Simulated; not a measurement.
Band offset of CaS/CaSe (001) on CaS by the potential line-up, from a (001) superlattice of 6 layers of CaS and 6 of CaSe (both in the rock salt type), in-plane lattice that of CaS; the cell holds Ca12S6Se6. Offsets are the edge of CaSe less that of CaS.

Levels used, each named beside its values: PBE (plane waves to 420 eV, PAW); HSE06 (plane waves to 420 eV, PAW). Geometries and values that name no level are of the first. Spin–orbit coupling is left out; PBE gaps are too small against experiment. Its k-point mesh 6×6×1, Fermi–Dirac width 0.01 eV. HSE06 ran on meshes of its own (4×4×1, 5×5×4, 5×5×3); its edges and gaps are taken over the mesh and over extra points off it, mostly where PBE has its edges.

| quantity (eV) | CaS | CaSe |
|---|---|---|
| valence edge over the bulk's mean potential (HSE06) | 2.030 | 2.029 |
| conduction edge over the same (HSE06) | 5.464 | 4.862 |

In the superlattice the mean electrostatic potential energy in CaSe lies +0.612 eV against that in CaS (PBE).

Q: Work out the offsets.

A: Valence: 2.029 − (2.030) + (+0.612) = +0.61 eV. Conduction: 4.862 − (5.464) + (+0.612) = +0.01 eV.
